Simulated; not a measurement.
## A computed series for InP: pressure series

Base system: InP in the wurtzite structure (space group P6_3mc, No. 186; a model cell, its experimental status unchecked).

```cif
data_In2P2
_chemical_formula_sum 'In2 P2'
_space_group_name_H-M_alt 'P63mc'
_space_group_IT_number 186
_space_group_name_Hall 'P 6c -2c'
_cell_length_a 4.14866
_cell_length_b 4.14866
_cell_length_c 6.81004
_cell_angle_alpha 90.000
_cell_angle_beta 90.000
_cell_angle_gamma 120.000
loop_
_atom_site_label
_atom_site_type_symbol
_atom_site_symmetry_multiplicity
_atom_site_Wyckoff_symbol
_atom_site_fract_x
_atom_site_fract_y
_atom_site_fract_z
_atom_site_occupancy
In1 In 2 b 0.33333 0.66667 0.49989 1
P1 P 2 b 0.33333 0.66667 0.12531 1
```

Cell and atoms are relaxed at each pressure.

Computed with PBEsol (PAW, scalar-relativistic without spin-orbit coupling).

| change | band gap | width of the top valence band | density |
|---|---|---|---|
| base | 0.64 eV | 2.41 eV | 4.77 g/cm³ |
| pressure −2 GPa | 0.46 eV | 2.29 eV | 4.62 g/cm³ |
| pressure −1 GPa | 0.55 eV | 2.35 eV | 4.70 g/cm³ |
| pressure 0.9 GPa | 0.71 eV | 2.46 eV | 4.83 g/cm³ |
| pressure 2.1 GPa | 0.79 eV | 2.52 eV | 4.91 g/cm³ |
| pressure 4.5 GPa | 0.95 eV | 2.63 eV | 5.06 g/cm³ |
| pressure 9 GPa | 1.20 eV | 2.82 eV | 5.30 g/cm³ |
| pressure 15 GPa | 1.45 eV | 3.05 eV | 5.58 g/cm³ |
| pressure 22.5 GPa | 1.42 eV | 3.28 eV | 5.89 g/cm³ |
| pressure 30 GPa | 1.35 eV | 3.52 eV | 6.15 g/cm³ |

Load acts through the strain it causes; cell and atoms are relaxed under it. No phonon test of stability was made. No other phases were tried under pressure. This is not the structure that InP has at room temperature and ambient pressure.
